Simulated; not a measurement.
Cell and atoms of amorphous Si34 on silicon (001): The frame is taken from a snapshot of dynamics held at 300 K (mean kinetic temperature of the stretch 303 K), run with the CHGNet potential and a short-range wall. The film was packed at a set density and make-up, and crystal atoms are held in the hot stages. The stretch lasted under a few ps.

```yaml
crystal:
  lattice:
    - [7.73575, 0.00000, 0.00000]
    - [0.00000, 7.73575, 0.00000]
    - [0.00000, 0.00000, 24.33827]
  atoms:
    - { symbol: Si, position: [0.94217, 0.98412, 0.01878] }
    - { symbol: Si, position: [0.00617, 0.48357, 0.00869] }
    - { symbol: Si, position: [0.43317, 0.97960, 0.00009] }
    - { symbol: Si, position: [0.46746, 0.48275, 0.00524] }
    - { symbol: Si, position: [0.99782, 0.23866, 0.06723] }
    - { symbol: Si, position: [0.99078, 0.74154, 0.06369] }
    - { symbol: Si, position: [0.48904, 0.25923, 0.06089] }
    - { symbol: Si, position: [0.47580, 0.74068, 0.06260] }
    - { symbol: Si, position: [0.25000, 0.25000, 0.12470] }
    - { symbol: Si, position: [0.25000, 0.75000, 0.12470] }
    - { symbol: Si, position: [0.75000, 0.25000, 0.12470] }
    - { symbol: Si, position: [0.75000, 0.75000, 0.12470] }
    - { symbol: Si, position: [0.25000, 0.00000, 0.18089] }
    - { symbol: Si, position: [0.25000, 0.50000, 0.18089] }
    - { symbol: Si, position: [0.75000, 0.00000, 0.18089] }
    - { symbol: Si, position: [0.75000, 0.50000, 0.18089] }
    - { symbol: Si, position: [0.00000, 0.00000, 0.23708] }
    - { symbol: Si, position: [0.00000, 0.50000, 0.23708] }
    - { symbol: Si, position: [0.50000, 0.00000, 0.23708] }
    - { symbol: Si, position: [0.50000, 0.50000, 0.23708] }
    - { symbol: Si, position: [0.00000, 0.25000, 0.29326] }
    - { symbol: Si, position: [0.00000, 0.75000, 0.29326] }
    - { symbol: Si, position: [0.50000, 0.25000, 0.29326] }
    - { symbol: Si, position: [0.50000, 0.75000, 0.29326] }
    - { symbol: Si, position: [0.24924, 0.23599, 0.35258] }
    - { symbol: Si, position: [0.25652, 0.73714, 0.34641] }
    - { symbol: Si, position: [0.74586, 0.26197, 0.36156] }
    - { symbol: Si, position: [0.74540, 0.74190, 0.34766] }
    - { symbol: Si, position: [0.26214, 0.98209, 0.40609] }
    - { symbol: Si, position: [0.25652, 0.51726, 0.41548] }
    - { symbol: Si, position: [0.75232, 0.99246, 0.40963] }
    - { symbol: Si, position: [0.75614, 0.51869, 0.41374] }
    - { symbol: Si, position: [0.65091, 0.85673, 0.68877] }
    - { symbol: Si, position: [0.47930, 0.83508, 0.76451] }
    - { symbol: Si, position: [0.20480, 0.78360, 0.72786] }
    - { symbol: Si, position: [0.03919, 0.89812, 0.56041] }
    - { symbol: Si, position: [0.55357, 0.03145, 0.55064] }
    - { symbol: Si, position: [0.59287, 0.36708, 0.83423] }
    - { symbol: Si, position: [0.05819, 0.99464, 0.78445] }
    - { symbol: Si, position: [0.75936, 0.75259, 0.91144] }
    - { symbol: Si, position: [0.14687, 0.51189, 0.77243] }
    - { symbol: Si, position: [0.01732, 0.61255, 0.46329] }
    - { symbol: Si, position: [0.63768, 0.66762, 0.82647] }
    - { symbol: Si, position: [0.15929, 0.97137, 0.95027] }
    - { symbol: Si, position: [0.28312, 0.37127, 0.85424] }
    - { symbol: Si, position: [0.69073, 0.01036, 0.94877] }
    - { symbol: Si, position: [0.94735, 0.69144, 0.81995] }
    - { symbol: Si, position: [0.10761, 0.14163, 0.86895] }
    - { symbol: Si, position: [0.51113, 0.59690, 0.47400] }
    - { symbol: Si, position: [0.75537, 0.48350, 0.95423] }
    - { symbol: Si, position: [0.82086, 0.39166, 0.57797] }
    - { symbol: Si, position: [0.49493, 0.78127, 0.60758] }
    - { symbol: Si, position: [0.07332, 0.71526, 0.90875] }
    - { symbol: Si, position: [0.49988, 0.91802, 0.46252] }
    - { symbol: Si, position: [0.57316, 0.14630, 0.71721] }
    - { symbol: Si, position: [0.36631, 0.25104, 0.57951] }
    - { symbol: Si, position: [0.06479, 0.23986, 0.72546] }
    - { symbol: Si, position: [0.01670, 0.92987, 0.45714] }
    - { symbol: Si, position: [0.04110, 0.59954, 0.55851] }
    - { symbol: Si, position: [0.80382, 0.29101, 0.66977] }
    - { symbol: Si, position: [0.81670, 0.08446, 0.58664] }
    - { symbol: Si, position: [0.54089, 0.51494, 0.56412] }
    - { symbol: Si, position: [0.23252, 0.48428, 0.94628] }
    - { symbol: Si, position: [0.23035, 0.89718, 0.63893] }
    - { symbol: Si, position: [0.78933, 0.24341, 0.89563] }
    - { symbol: Si, position: [0.30406, 0.17676, 0.67130] }
```

Calculation: PBE, scalar-relativistic without spin-orbit coupling (plane waves to 420 eV, PAW). Sampling: a 2×2×1 Γ-centred mesh; Fermi-Dirac width 0.05 eV; no spin polarisation.

What static pressure (without the ions' kinetic part) does the frame have on this sampling and cutoff?

-1.30 GPa

Give the DFT forces beside those of the CHGNet potential, and the mean absolute difference of the components.


```
atom     Fx     Fy     Fz  Fx CHGNet  Fy CHGNet  Fz CHGNet
----  -----  -----  -----  ---------  ---------  ---------
Si1   -0.42   1.66  -1.91      -0.13       0.81      -1.01
Si2   -0.77  -0.38   0.52      -0.42      -0.11       0.34
Si3    0.35   0.99   0.62       0.24       0.51       0.35
Si4    1.53   1.91  -0.73       0.76       1.01      -0.42
Si5   -0.09   0.26   0.71      -0.08       0.20       0.28
Si6    0.68  -1.41   1.62       0.14      -0.71       0.84
Si7   -0.30  -2.56   1.31      -0.05      -1.45       0.75
Si8    1.11  -0.05  -0.06       0.48       0.04      -0.07
Si9    0.03  -0.12  -0.49      -0.02      -0.06      -0.23
Si10  -0.98  -0.02  -0.35      -0.39      -0.08      -0.10
Si11  -0.41   0.18  -0.78      -0.24       0.11      -0.33
Si12  -0.75  -0.34  -0.87      -0.45      -0.19      -0.40
Si13   0.10   0.16  -0.08       0.05       0.02      -0.01
Si14  -0.13  -0.07  -0.08      -0.01      -0.01       0.00
Si15  -0.15   0.04  -0.17      -0.02       0.01       0.02
Si16  -0.27  -0.04  -0.05       0.02       0.01       0.02
Si17  -0.01  -0.01   0.07      -0.04       0.04       0.02
Si18   0.12   0.04   0.03       0.00      -0.01       0.01
Si19   0.10  -0.09   0.10       0.05       0.06       0.02
Si20   0.11  -0.01   0.02       0.01      -0.06      -0.01
Si21  -0.48   0.05   1.19      -0.13      -0.02       0.55
Si22  -0.12  -0.20  -0.03      -0.02      -0.15      -0.06
Si23   0.16   0.12   1.11      -0.03       0.01       0.48
Si24   0.16  -0.07  -0.70       0.13      -0.12      -0.39
Si25   0.34   1.19   0.27       0.12       0.62       0.11
Si26  -0.45   0.18   0.78      -0.29       0.15       0.41
Si27   0.24  -0.51  -1.35       0.17      -0.33      -0.61
Si28   0.68   0.63   0.57       0.32       0.34       0.30
Si29  -0.02   0.14  -0.38      -0.02      -0.03      -0.14
Si30   0.81  -0.86  -0.77       0.42      -0.34      -0.33
Si31  -0.19  -0.37  -0.16       0.01      -0.17      -0.06
Si32  -0.06   0.43   0.56      -0.05       0.26       0.32
Si33   1.05  -0.18  -0.55       0.29       0.12      -0.15
Si34   0.17   0.53   0.22       0.11       0.00       0.41
Si35   0.03  -0.15   0.89      -0.05      -0.28       0.69
Si36  -0.12   0.68   0.04      -0.06       0.30       0.13
Si37  -1.08  -0.90   0.10      -0.70      -0.66      -0.17
Si38  -0.96  -0.83  -1.03      -0.63       0.01      -0.30
Si39  -0.30  -1.00   0.36      -0.28      -0.19      -0.01
Si40   0.11  -0.97  -0.11       0.05      -0.46      -0.28
Si41  -0.25  -0.92   0.40      -0.19      -0.50       0.27
Si42  -0.85  -0.04  -0.49      -0.37      -0.07      -0.26
Si43   0.50  -0.16   0.16       0.41      -0.17      -0.11
Si44   0.34   0.52  -0.11       0.34       0.15      -0.09
Si45   0.80   0.82  -0.26       0.60       0.48      -0.11
Si46   0.45   0.20   1.43       0.07       0.21       0.58
Si47   0.19   0.93  -0.80       0.05       0.34      -0.35
Si48  -1.06  -0.56   0.34      -0.87      -0.49       0.23
Si49  -0.17   0.33  -2.00      -0.08       0.09      -1.14
Si50  -1.03   0.07   0.99      -0.45      -0.17       0.43
Si51   0.29   0.92   0.17      -0.03       0.64       0.15
Si52  -0.11   0.88   0.24       0.13       0.41       0.15
Si53   0.05   0.64  -0.32       0.13       0.13      -0.13
Si54   0.94  -0.35  -0.16       0.52      -0.09       0.04
Si55  -0.31   0.27   0.69       0.20      -0.12      -0.32
Si56  -0.23   0.99   0.05       0.08       0.61      -0.05
Si57  -0.74   0.96  -0.40      -0.41       0.64      -0.29
Si58  -0.22  -0.83   0.66      -0.23      -0.30       0.33
Si59  -0.22  -1.05  -0.12      -0.32      -0.63      -0.04
Si60   0.27  -0.88   0.11       0.34      -0.53       0.21
Si61   0.54   0.53   0.72       0.44       0.48       0.45
Si62  -0.52  -0.86   0.40      -0.08      -0.56       0.34
Si63  -0.10  -0.10  -0.80       0.00       0.16      -0.45
Si64   0.42  -0.10  -0.69      -0.05      -0.14      -0.25
Si65   0.70  -0.05  -0.28       0.37      -0.06      -0.08
Si66   0.48  -0.16  -0.34       0.11       0.24      -0.48
```
(forces in eV/Å)
Mean absolute difference 0.270 eV/Å against an r.m.s. DFT component of 0.66 eV/Å.
